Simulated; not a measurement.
# A self-consistent single point of the (001) slab of Pd (cut from a parent of space group no. 194; 4 atoms in the cell) with the unnamed code

Method: LDA (PW92), default PAW files made with PBE (plane waves; the unnamed code).

The input file:

Unnamed-code input:
```yaml
crystal:
  lattice:
    - [2.775319, 0.000000, 0.000000]
    - [-1.387659, 2.403497, 0.000000]
    - [0.000000, 0.000000, 20.922502]
  atoms:
    - { symbol: Pd, position: [0.666667, 0.333333, 0.444856] }
    - { symbol: Pd, position: [0.333333, 0.666667, 0.334568] }
    - { symbol: Pd, position: [0.666667, 0.333333, 0.665432] }
    - { symbol: Pd, position: [0.333333, 0.666667, 0.555144] }
basis:
  ecutwfc: 30.9 Ry
kpoints:
  mp_grid: { grid: [12, 12, 1] }
hamiltonian:
  xc: lda
  pseudopotentials: { kind: paw }
magnetization:
  spin_polarized: true
scf:
  occupations: { method: fermi_dirac, width: 0.0073 Ry }
output:
  forces: true
  eigenvalues: true
  stress: true
```

The program printed (abridged):

```
WARN the atoms were moved onto the symmetric positions of the space group found under crystal.symmetry.tolerance 1.0e-5 (fractional …
WARN dft: RAYON_NUM_THREADS=1 ignored (pool sized by the plan → 1); use --threads N
Pseudopotentials: kind: paw
Pseudopotential: Pd, paw, valence charge 18
WARN: this spin-polarised run has no starting moment large enough to seed its density, so its SCF can try parallel moments of its own, which can die out, and …
Crystal: 4 atoms, lattice volume = 139.563 Å³
Basis set: ecut = 420.4159175005146 eV, 2757 PW (Γ)
Bands: 44, of which v1, the nominal top of the filled ones, is band 36 counted from 1 (35 counted from 0)
Symmetry: 12 space group operations
Space group: P-3m1 (ITA 164), of the structure as read, at distance tolerance 5.2e-5 Å
k-points: 19 of 144
PAW frozen core: Pd, regenerated for the run's functional, and the local potential with it
Initial density: superposition of atomic densities (neutral atoms: chi_scale 0, normalization atom)
Initial wavefunctions: pseudopotential atomic-orbital guess
Eigensolver: davidson
Functional: x = slater, c = lda
SCF iter   1: F=—  HF=-27381.955078 eV  |F-HF|=—  |Δ(HF+E_count)|=         —  Δρ=5.99e-2 (↑5.99e-2 ↓5.99e-2)  dr2=2.46e1  dr2_m=0.00e0  M=0.000 μB ∫|m|=0.000 μB  β_m=0.30  ethr=3.10e-3  ⟨swp⟩=7.5  Hψ=3465  notcnv=0  defer=1
all-band conjugate gradients solve this SCF's bands
preconditioner: auto → LDOS
spin=Collinear: LDOS preconditioning applied to the charge; magnetization (m = ρ↑ − ρ↓) channel mixes plain (no charge-response kernel on spin).
SCF iter   2: F=—  HF=-27377.509404 eV  |F-HF|=—  |Δ(HF+E_count)|=    4.45e0  Δρ=2.38e-2 (↑2.38e-2 ↓2.38e-2)  dr2=5.48e0  dr2_m=0.00e0  M=0.000 μB ∫|m|=0.000 μB  β_m=0.38  ethr=3.10e-3  ⟨swp⟩=2.5  Hψ=1789  notcnv=0  defer=18
SCF iter   3: F=—  HF=-27376.694298 eV  |F-HF|=—  |Δ(HF+E_count)|=   8.15e-1  Δρ=8.93e-3 (↑8.93e-3 ↓8.93e-3)  dr2=1.22e0  dr2_m=0.00e0  M=0.000 μB ∫|m|=0.000 μB  β_m=0.51  ethr=3.10e-3  ⟨swp⟩=2.3  Hψ=1442  notcnv=0  defer=21
   [... lines left out ...]
Mixer restart at iter 14: flushing history
SCF iter  15: F=—  HF=-27376.600238 eV  |F-HF|=—  |Δ(HF+E_count)|=         —  Δρ=2.03e-5 (↑2.03e-5 ↓2.03e-5)  dr2=2.56e-6  dr2_m=0.00e0  M=0.000 μB ∫|m|=0.000 μB  β_m=0.82  ethr=2.71e-8  ⟨swp⟩=6.1  Hψ=2831  notcnv=0  defer=22
SCF iter  16: F=—  HF=-27376.600237 eV  |F-HF|=—  |Δ(HF+E_count)|=   9.86e-8  Δρ=1.48e-5 (↑1.48e-5 ↓1.48e-5)  dr2=1.52e-6  dr2_m=0.00e0  M=0.000 μB ∫|m|=0.000 μB  β_m=0.62  ethr=3.56e-9  ⟨swp⟩=2.5  Hψ=1674  notcnv=0  defer=22
SCF iter  17: F=—  HF=-27376.600237 eV  |F-HF|=—  |Δ(HF+E_count)|=   3.23e-7  Δρ=3.14e-6 (↑3.14e-6 ↓3.14e-6)  dr2=1.66e-7  dr2_m=0.00e0  M=0.000 μB ∫|m|=0.000 μB  β_m=0.52  ethr=2.11e-9  ⟨swp⟩=2.9  Hψ=1681  notcnv=0  defer=22
SCF iter  18: F=-27376.600237 eV  HF=-27376.600237 eV  |F-HF|=5.23e-8  |Δ(HF+E_count)|=   6.50e-9  Δρ=1.56e-6 (↑1.56e-6 ↓1.56e-6)  dr2=6.07e-8  dr2_m=0.00e0  M=0.000 μB ∫|m|=0.000 μB  ethr=1.39e-10  ⟨swp⟩=11.6  Hψ=3371  notcnv=0
SCF 1 converged in 18 iterations: F = -27376.600237 eV  dr2 = 6.07e-8
this state was not tested for a lower state beside it, because too few of the mixer's solves of this state at the end of the SCF gave a reading for the test …
SCF converged after 18 iterations
Magnetization: 0.0000 μB (36.0000 up, 36.0000 down)
Absolute magnetization: 0.0000 μB (∫|ρ↑−ρ↓|)
Spin contamination: 0.0000 ħ² per cell (⟨S²⟩ above its minimum at these occupations)
Per-site moments (μB) at R_I (Å): [(0.0, 1.144819145227928), (0.0, 1.144819145227928), (0.0, 1.144819145227928), (0.0, 1.144819145227928)]
Free energy (F): -27376.600237 eV
Harris-Foulkes:  -27376.600237 eV  (|F-HF|=5.23e-8)
Internal energy: -27376.316490 eV  (E = F + TS)
E sigma→0 (E₀):  -27376.458363 eV
Entropy (-TS):   -0.283747 eV (-70.937 meV/atom)
Fermi energy:    4.931669 eV
--- Per-component energies (eV) ---
  E_band       = -1590.849411
  E_kinetic    = 2047.782718
  E_local      = -86670.838082  (includes V_loc(G=0)·N_el)
  E_nonlocal   = 893.277053
  E_hartree    = 42152.953071
  E_xc         = -665.850780
  E_vxc        = -838.958898  (∫ρ·V_xc dr)
  E_paw        = -14491.532424  (= ΣΔE_a)
  E_vpaw       = -1328.064580  (= ΣTr[D̂ρ^β])
  E_aug_tail   = 0.000796  (compensation charges beyond the density's cutoff)
  E_ewald      = 29355.168223
  E_core_change = 2.722935  (= ΣΔE_core)
  E_smearing   = -0.283747  (= −TS)
  E_closure    = -0.000000  (closes the sum)
  Σ components = -27376.600237   (vs F -27376.600237, Δ=0.00e0)
--- Forces (eV/Å), atoms counted from 1 ---
  atom   1  Pd    -0.00000000    -0.00000000     0.04671739
  atom   2  Pd     0.00000000     0.00000000     0.63268823
  atom   3  Pd    -0.00000000    -0.00000000    -0.63268823
  atom   4  Pd     0.00000000     0.00000000    -0.04671739
  max |Σ_I F_I| component: 5.55e-17 eV/Å
--- Stress (GPa, compression-positive) ---
       -8.504187       0.000000       0.000000
        0.000000      -8.504187       0.000000
        0.000000       0.000000      -5.150301
  P = ⅓ Tr σ = -7.3862 GPa (-73.862 kbar)
  The stress holds the Pulay correction. Without it, at fixed plane waves, as pw.x and ABINIT print it: P = -7.3982 GPa
--- Band table (eV; the first three rows and the last of 38) ---
  k-point 0 ↑: bands = ["-78.9302", "-78.9093", "-78.5773", "-78.5773", "-44.7765", "-44.6125", "-44.5610", "-44.5610", "-44.5379", "-44.5379", "-44.2922", "-44.2922", "-44.2922", "-44.2922", "-44.1704", "-44.1655", "-1.5675", "-0.5404", "0.0500", [...]
  k-point 1 ↑: bands = ["-78.9276", "-78.9074", "-78.5751", "-78.5751", "-44.7716", "-44.6169", "-44.5758", "-44.5665", "-44.5575", "-44.5422", "-44.3115", "-44.3114", "-44.2970", "-44.2969", "-44.1680", "-44.1638", "-1.3525", "-0.3324", "0.2162", [...]
  k-point 2 ↑: bands = ["-78.9207", "-78.9023", "-78.5691", "-78.5691", "-44.7587", "-44.6503", "-44.6105", "-44.5945", "-44.5812", "-44.5539", "-44.3640", "-44.3630", "-44.3100", "-44.3099", "-44.1620", "-44.1594", "-0.7661", "0.1918", "0.6036", [...]
  k-point 18 ↓: bands = ["-78.8826", "-78.8826", "-78.5404", "-78.5404", "-44.7767", "-44.7727", "-44.7727", "-44.7299", "-44.6356", "-44.6356", "-44.4937", "-44.4933", "-44.4816", "-44.4816", "-44.1367", "-44.1367", "0.9094", "1.2317", "1.2317", [...]
```

The run converged in 18 iterations.

The starting cell comes from a database of computed structures (which also holds hypothetical and non-ambient phases and stackings), without a prior relaxation at this level. Here it is hexagonal close-packed Pd, a hypothetical stacking: the stable phase of palladium is face-centred cubic. The slab is cut from that crystal, and its faces are unrelaxed. Its lattice was rescaled by up to half a per cent.

These are the values that this program gave, and no reference: the run started without moments and ended non-magnetic, and this state was not tested for a lower, magnetic one.
